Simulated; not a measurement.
Base system: SnSe₂ in the CdI2 type structure (space group P-3m1, No. 164; a = 3.794 Å, c = 5.744 Å; layered, stacked along the Cartesian z axis). Axes: x lies along a and z along c of the hexagonal cell.

Computed with PBEsol-D3(BJ) (PAW; 420 eV plane waves; scalar-relativistic without spin-orbit coupling).

Strains are applied to the cell and any free atomic positions relax.

One change was made to it. Results:

The shortest interatomic distance drops by 0.0053 bohr (5.110 bohr → 5.104 bohr); the energy rises by 4.9 meV/atom; the pressure (mean of the normal stresses, compression positive) goes from zero to -1.4 GPa.

### Question
Which of these changes matches the shifts?
A. uniaxial strain ε_xx = +2.50 %
B. uniaxial strain ε_xx = +0.50 %
C. uniaxial strain ε_xx = −1.00 %
D. uniaxial strain ε_xx = −1.50 %
E. uniaxial strain ε_xx = −2.00 %

### Answer
A, uniaxial strain ε_xx = +2.50 %. For comparison, the energy relative to the base in the other runs: uniaxial strain ε_xx = −1.50 % gives +1.9 meV/atom; uniaxial strain ε_xx = −1.00 % gives +0.9 meV/atom; uniaxial strain ε_xx = +0.50 % gives +0.2 meV/atom; uniaxial strain ε_xx = −2.00 % gives +3.5 meV/atom.

The mesh was chosen for an insulator and is coarse for the gapless case. No phonon test of stability was made. The final runs are not spin-polarised. Gaps under 0.05 eV, about the width of the smearing, are given as zero.
